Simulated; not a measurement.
A 16-atom cell of (Al,Ga)As started in the zinc blende structure, site fractions Al 0.625, Ga 0.375, short-range order -0.07 among the nearest mixed sites of the first mixed sublattice (0 is random, a negative value favours unlike neighbours), space group R3m at the end, an ordered arrangement that its symmetry holds. The mixed sublattice has 8 sites.

The mixing enthalpy is taken against the end members in the zinc blende type, relaxed in the same cell and mesh.

Methods: PBE (plane waves to 420 eV, PAW); PBE with spin-orbit coupling (plane waves to 420 eV, PAW). Geometries and values that name no level are of the first. Values not marked SOC have no spin–orbit coupling; PBE gaps are too small against experiment. Its k-point mesh 4×4×4, Fermi–Dirac width 0.01 eV.

```csv
cell,energy at zero smearing (eV)
AlAs,-43156.916
GaAs,-69118.845
Al5Ga3As8,-52892.597
```

**Question.** Work out the mixing enthalpy per mixed site and the interaction parameter Ω of a regular solution.

**Answer.** With x = 3/8 of the second end member, ΔH = [-52892.597 − 5/8 × (-43156.916) − 3/8 × (-69118.845)] / 8 = 5.3 meV against the separate end members. Ω = ΔH / x(1 − x) = 23 meV.
